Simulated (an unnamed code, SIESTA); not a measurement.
An unnamed-code input for a self-consistent single point of ZrNi₅ (F-43m, 6 atoms in the cell) (DFT, LDA (PW92), plane waves, PAW files made with PBE):

Unnamed-code input:
```yaml
# ZrNi5
crystal:
  lattice:
    - [0.00000000, 3.24604300, 3.24604300]
    - [3.24604300, 0.00000000, 3.24604300]
    - [3.24604300, 3.24604300, 0.00000000]
  atoms:
    - { symbol: Zr, position: [0.00000000, 0.00000000, 0.00000000] }
    - { symbol: Ni, position: [0.25000000, 0.25000000, 0.25000000], spin: 2.0 }
    - { symbol: Ni, position: [0.62347000, 0.62347000, 0.62347000] }
    - { symbol: Ni, position: [0.12959000, 0.62347000, 0.62347000] }
    - { symbol: Ni, position: [0.62347000, 0.62347000, 0.12959000] }
    - { symbol: Ni, position: [0.62347000, 0.12959000, 0.62347000] }
basis:
  ecutwfc: 30.9 Ry
kpoints:
  mp_grid: { grid: [6, 6, 6] }
hamiltonian:
  xc: lda
  pseudopotentials: { paw: { folder: ./paw }, kind: paw }
magnetization:
  spin_polarized: true
scf:
  occupations: { method: gaussian, width: 0.02 Ry }
output:
  forces: true
  eigenvalues: true
  stress: true
```

Write the same calculation as an input for SIESTA.

One input that does it (others would too):

```
# files in the folder: Zr.psml Ni.psml (PseudoDojo LDA standard)
SystemName  ZrNi5
SystemLabel ZrNi5

NumberOfAtoms                6
NumberOfSpecies              2
%block ChemicalSpeciesLabel
  1 40 Zr
  2 28 Ni
%endblock ChemicalSpeciesLabel
LatticeConstant              1.0 Bohr
%block LatticeVectors
     0.000000000    6.134132259    6.134132259
     6.134132259    0.000000000    6.134132259
     6.134132259    6.134132259    0.000000000
%endblock LatticeVectors
AtomicCoordinatesFormat      Bohr
%block AtomicCoordinatesAndAtomicSpecies
     0.000000000    0.000000000    0.000000000  1
     3.067066129    3.067066129    3.067066129  2
     7.648894879    7.648894879    7.648894879  2
     7.648894879    4.619369639    4.619369639  2
     4.619369639    4.619369639    7.648894879  2
     4.619369639    7.648894879    4.619369639  2
%endblock AtomicCoordinatesAndAtomicSpecies

XC.functional                LDA
XC.authors                   PW92
PAO.BasisSize                DZP
PAO.EnergyShift              0.01 Ry
MeshCutoff                   300 Ry
%block kgrid.MonkhorstPack
    6   0   0  0.0
    0   6   0  0.0
    0   0   6  0.0
%endblock kgrid.MonkhorstPack
OccupationFunction           MP
OccupationMPOrder            0
ElectronicTemperature        272.0 meV
Spin                         polarized
%block DM.InitSpin
  1 +0.00
  2 +2.00
  3 +0.00
  4 +0.00
  5 +0.00
  6 +0.00
%endblock DM.InitSpin

MaxSCFIterations             150
SCF.Mixer.Method             Broyden
SCF.Mixer.Weight             0.1
SCF.Mixer.History            8
SCF.DM.Tolerance             1.0E-05
Diag.ParallelOverK           true
WriteForces                  true
Charge.Mulliken              end
```

Basis settings and potentials, where a program has them, do not carry over. This input uses DFT, LDA PW92, numerical atomic orbitals DZP, PseudoDojo LDA standard norm-conserving potentials (rewritten from UPF to PSML). LDA parametrisations can differ slightly between programs. The width in Ry is rounded to four decimals.

The starting cell comes from a database of computed structures (which also holds hypothetical and non-ambient phases and stackings), without a prior relaxation at this level. Its lattice was rescaled by a random factor within 2.5 % of one.
